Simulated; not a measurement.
How far PBE and PBEsol part for CaTiO3, uniaxial stress, 5 GPa tension along x

Consider CaTiO$_{3}$ in the cubic perovskite structure (space group Pm-3m, No. 221; a = 3.882 Å; a model cell). Axes: x, y, z lie along the cube axes.

(Cell as relaxed with PBE.)

Levels (PAW, earlier PAW set): PBE (420 eV, spin-orbit coupling left out); PBEsol (420 eV, no spin-orbit coupling).

Each level relaxes its own structure.

```
base                      PBE    PBEsol
-------------------  --------  --------
volume per atom      11.70 Å³  11.34 Å³
lattice parameter a  388.2 pm  384.1 pm
band gap              1.90 eV   1.89 eV
```

One thing is altered: uniaxial stress, 5 GPa tension along x; all other stress components relax to zero.

```csv
quantity,PBE,PBEsol
shortest interatomic distance,193.3 pm,191.4 pm
secant Young's modulus along x,260 GPa,300 GPa
energy relative to the base (free energy F),+3.6 meV/atom,+3.0 meV/atom
```

PBE's shortest interatomic distance lies 1.9 pm above PBEsol's (1.0 %); PBE's secant Young's modulus along x lies 36.0 GPa below PBEsol's; PBE's energy relative to the base lies 0.6 meV/atom above PBEsol's. Neither level is exact; PBEsol is the comparison here, not a measurement.

Load acts through the strain it causes; cell and atoms are relaxed under it. Stability under load was not tested beyond the relaxation. The final runs are not spin-polarised. Many cubic perovskites are stable only at high temperature; tilts and polar distortions were not tested.
